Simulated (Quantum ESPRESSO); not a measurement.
**One base run on LiPb (R-3m, 2 atoms in the cell) and variants with one or more settings moved**

```
CELL_PARAMETERS angstrom
      2.48677    -1.43574     2.05710
      0.00000     2.87147     2.05710
     -2.48677    -1.43574     2.05710
ATOMIC_POSITIONS crystal
  Pb 0.00000 0.00000 0.00000
  Li 0.50000 0.50000 0.50000
```

Base run A: LDA (PZ), GBRV 1.5 ultrasoft (LDA) pseudopotentials in Quantum ESPRESSO, self-consistent single point.

Its settings: ecutwfc = 40 Ry; ecutrho = 200 Ry; occupations = smearing; smearing = marzari-vanderbilt; degauss = 0.0036749 Ry; potentials = {Pb: pb_lda_v1.uspp.F.UPF, Li: li_lda_v1.4.uspp.F.UPF}; K_POINTS = automatic 6 6 6 0 0 0; conv_thr = 1e-10 Ry; mixing_beta = 0.7.

The starting cell comes from a database of published, mostly measured structures (it also holds non-ambient and calculated ones), without a prior relaxation at this level. Its lattice was rescaled by a random factor within 2.5 % of one.

The k-mesh of run A is too coarse for converged energies of this metal, as run F shows, so small shifts such as that with smearing (run D) hold for this mesh only. Run B samples the same k-points as a 2 x 2 x 2 mesh on the small cell, so its ΔF is a sampling error.

ΔF is the free energy per atom less that of run A. A dash stands where there is no value to compare (another energy zero or no entropy term, no result, no spin, no clean gap, or a mesh too coarse for one). Total energies depend on the potentials, the functional and any Hubbard or dispersion term, so they are compared only between runs that share all of them.

```json
[
 {"run": "A", "change": "base", "ΔF (meV/atom)": "0.00", "pressure (GPa)": "-2.57", "k-points": "32", "valence electrons": "17"},
 {"run": "B", "change": "2 x 2 x 2 supercell at the zone centre alone; K_POINTS: automatic 6 6 6 0 0 0 → automatic 1 1 1 0 0 0", "ΔF (meV/atom)": "-748.4", "pressure (GPa)": "-7.72", "k-points": "1", "valence electrons": "136"},
 {"run": "C", "change": "conv_thr: 1e-10 Ry → 0.00073 Ry", "ΔF (meV/atom)": "0.50", "pressure (GPa)": "-1.99", "k-points": "32", "valence electrons": "17"},
 {"run": "D", "change": "degauss: 0.0036749 Ry → 0.011025 Ry", "ΔF (meV/atom)": "-1.44", "pressure (GPa)": "-2.51", "k-points": "32", "valence electrons": "17"},
 {"run": "E", "change": "ecutrho: 200 Ry → 240 Ry", "ΔF (meV/atom)": "0.18", "pressure (GPa)": "-2.56", "k-points": "32", "valence electrons": "17"},
 {"run": "F", "change": "degauss: 0.0036749 Ry → 0.002205 Ry; K_POINTS: automatic 6 6 6 0 0 0 → automatic 5 5 5 0 0 0", "ΔF (meV/atom)": "67.1", "pressure (GPa)": "-2.57", "k-points": "19", "valence electrons": "17"},
 {"run": "G", "change": "nbnd: default → 17", "ΔF (meV/atom)": "0.00", "pressure (GPa)": "-2.57", "k-points": "32", "valence electrons": "17"},
 {"run": "H", "change": "ecutwfc: 40 Ry → 24 Ry; ecutrho: 200 Ry → 120 Ry", "ΔF (meV/atom)": "84.0", "pressure (GPa)": "-6.97", "k-points": "32", "valence electrons": "17"},
 {"run": "I", "change": "ecutwfc: 40 Ry → 55 Ry; ecutrho: 200 Ry → 440 Ry; pseudopotentials: {Pb: pb_lda_v1.uspp.F.UPF, Li: li_lda_v1.4.uspp.F.UPF} → {Pb: Pb.pbe-dn-kjpaw_psl.0.2.2.UPF, Li: li_pbe_v1.4.uspp.F.UPF}; input_dft: default → rvv10 [rVV10]", "ΔF (meV/atom)": "–", "pressure (GPa)": "1.30", "k-points": "32", "valence electrons": "17"},
 {"run": "J", "change": "conv_thr: 1e-10 Ry → default", "ΔF (meV/atom)": "0.00", "pressure (GPa)": "-2.37", "k-points": "32", "valence electrons": "17"},
 {"run": "K", "change": "ecutwfc: 40 Ry → 115 Ry; ecutrho: 200 Ry → 690 Ry; pseudopotentials: {Pb: pb_lda_v1.uspp.F.UPF, Li: li_lda_v1.4.uspp.F.UPF} → {Pb: Pb.pz-dn-rrkjus_psl.1.0.0.UPF, Li: Li.pz-s-rrkjus_psl.1.0.0.UPF}", "ΔF (meV/atom)": "–", "pressure (GPa)": "-2.51", "k-points": "32", "valence electrons": "17"},
 {"run": "L", "change": "diagonalization: default → rmm-davidson", "ΔF (meV/atom)": "0.00", "pressure (GPa)": "-2.57", "k-points": "32", "valence electrons": "17"}
]
```

Run J against A: The free energy stays essentially unchanged (within 1 meV/atom) and the pressure goes from -2.57 to -2.37 GPa.

Run H against A: The free energy rises by 84.0 meV/atom and the pressure goes from -2.57 to -6.97 GPa.

Run K against A: The pressure moves little (-2.57 to -2.51 GPa).
